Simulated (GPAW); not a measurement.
GPAW 25.7.0, DFT, PBE, plane waves, PAW datasets of gpaw-data 1.0.1: PbI2 (from the phase in space group 186, mp-567503) (I4Pb2), 6 atoms. Basis and mesh were picked for this test and aren't claimed converged.

cell: 4.62, 4.62, 14.55 Å; 90, 90, 120°
task: scf
mode.name: pw
mode.ecut: 350 eV
xc: PBE
k mesh: 4×4×1
kpts.gamma: true
occupations.name: fermi-dirac
occupations.width: 0.02 eV
convergence.density (electrons an electron): 1e-05
maxiter: 150
parallel.kpt: 2
parallel.band: 1
parallel.domain: 1
parallel.sl_auto: false
parallel.augment_grids: true
eigensolver.name: dav (default)
eigensolver.niter: 2 (default)
mixer.method: separate (default)
convergence.eigenstates (eV² an electron): 4e-08 (default)
convergence.energy (eV an electron): 0.0005 (default)
k-points after symmetry: 10
bands: 34
electrons: 56
plane waves: 4016
coarse grid: 20*20*63
symmetry operations: 1

One run each.

All on 2 ranks. Base settings, kept where nothing else is said: mixer.backend = pulay (default), mixer.beta = 0.05 (default), mixer.nmaxold = 5 (default), mixer.weight = 50 (default). The settings tried:
- mixer.beta = 0.1
- mixer.backend = broyden, mixer.beta = 0.2
- mixer.backend = broyden, mixer.beta = 0.4, mixer.nmaxold = 8
- mixer.beta = 0.4, mixer.nmaxold = 8, mixer.weight = 1
- mixer.nmaxold = 16, mixer.weight = 100
- mixer.beta = 0.6, mixer.nmaxold = 8, mixer.weight = 1
- mixer.backend = fft, mixer.beta = 0.2
- mixer.beta = 0.1, mixer.nmaxold = 10
- mixer.beta = 0.2, mixer.nmaxold = 8, mixer.weight = 10
- mixer.beta = 0.02, mixer.weight = 100
- the base settings
- mixer.beta = 0.2
- mixer.backend = fft
- mixer.backend = broyden

Name the extremes by SCF iterations: fewest, most, and any that don't converge.

Fewest SCF iterations, with those close behind: mixer.beta = 0.6, mixer.nmaxold = 8, mixer.weight = 1 (12); mixer.beta = 0.4, mixer.nmaxold = 8, mixer.weight = 1 (12); mixer.backend = broyden, mixer.beta = 0.4, mixer.nmaxold = 8 (13); mixer.beta = 0.2, mixer.nmaxold = 8, mixer.weight = 10 (13); mixer.backend = fft, mixer.beta = 0.2 (14); mixer.beta = 0.2 (14). Most among those that reach the base run's result: mixer.beta = 0.02, mixer.weight = 100 (52). All converged.

| setting | SCF iterations | end |
|---|---|---|
| mixer.beta = 0.6, mixer.nmaxold = 8, mixer.weight = 1 | 12 | converged |
| mixer.beta = 0.4, mixer.nmaxold = 8, mixer.weight = 1 | 12 | converged |
| mixer.backend = broyden, mixer.beta = 0.4, mixer.nmaxold = 8 | 13 | converged |
| mixer.beta = 0.2, mixer.nmaxold = 8, mixer.weight = 10 | 13 | converged |
| mixer.backend = fft, mixer.beta = 0.2 | 14 | converged |
| mixer.beta = 0.2 | 14 | converged |
| mixer.beta = 0.1 | 16 | converged |
| mixer.beta = 0.1, mixer.nmaxold = 10 | 16 | converged |
| mixer.backend = broyden, mixer.beta = 0.2 | 17 | converged |
| mixer.nmaxold = 16, mixer.weight = 100 | 18 | converged |
| the base settings | 23 | converged |
| mixer.backend = broyden | 26 | converged |
| mixer.backend = fft | 28 | converged |
| mixer.beta = 0.02, mixer.weight = 100 | 52 | converged |
